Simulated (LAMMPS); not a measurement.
One heat-flux run with several potentials: bulk Si (diamond structure), in a Müller-Plathe heat-flux run near 300 K, 101 Å from hot to cold slab.

Models:
- Si.edip: classical MD, pair style edip, file Si.edip (LAMMPS); Justo, Bazant, Kaxiras, Bulatov and Yip, Phys Rev B, 58, 2539 (1998)
- Si.sw: classical MD, pair style sw, file Si.sw (LAMMPS); Stillinger and Weber,  Phys Rev B, 31, 5262, (1985)
- Si.tersoff: classical MD, pair style tersoff, file Si.tersoff (LAMMPS); Tersoff, Phys Rev B, 37, 6991 (1988)
- Si.tersoff.mod: classical MD, pair style tersoff/mod, file Si.tersoff.mod (LAMMPS); Kumagai, Izumi, Hara and Sakai, Comp Mat Sci, 39, 457 (2007)
- Si.tersoff.modc: classical MD, pair style tersoff/mod/c, file Si.tersoff.modc (LAMMPS)
- SiCGe.tersoff-Si(D)-Ge: classical MD, pair style tersoff, file SiCGe.tersoff (SiCGe.tersoff-Si(D)-Ge) (LAMMPS); Tersoff, Phys Rev B, 39, 5566 (1989)
- SiC_1994.tersoff: classical MD, pair style tersoff, file SiC_1994.tersoff (LAMMPS); Tersoff, Phys Rev B, 49, 16349 (1994)
- SiC_Erhart-Albe.tersoff: classical MD, pair style tersoff, file SiC_Erhart-Albe.tersoff (LAMMPS); Erhart and Albe, Phys Rev B, 71, 035211 (2005)

| potential | conductivity |
|---|---|
| Si.edip | 13.1 ± 0.8 W/(m K) |
| Si.sw | 10.0 ± 1.0 W/(m K) |
| Si.tersoff | 3.6 ± 0.1 W/(m K) |
| Si.tersoff.mod | 10.8 ± 0.6 W/(m K) |
| Si.tersoff.modc | 8.6 ± 0.3 W/(m K) |
| SiCGe.tersoff-Si(D)-Ge | 10 ± 1 W/(m K) |
| SiC_1994.tersoff | 8.6 ± 0.2 W/(m K) |
| SiC_Erhart-Albe.tersoff | 12.7 ± 0.4 W/(m K) |

Caution: lattice part alone, classical nuclei, a finite length. Many heat-carrying phonons in silicon have paths far longer than the 101 Å between the slabs, so these values lie far below the conductivity of bulk silicon, and their order needn't hold for long samples.

Uncertainties are statistical and leave out the potential's own error.
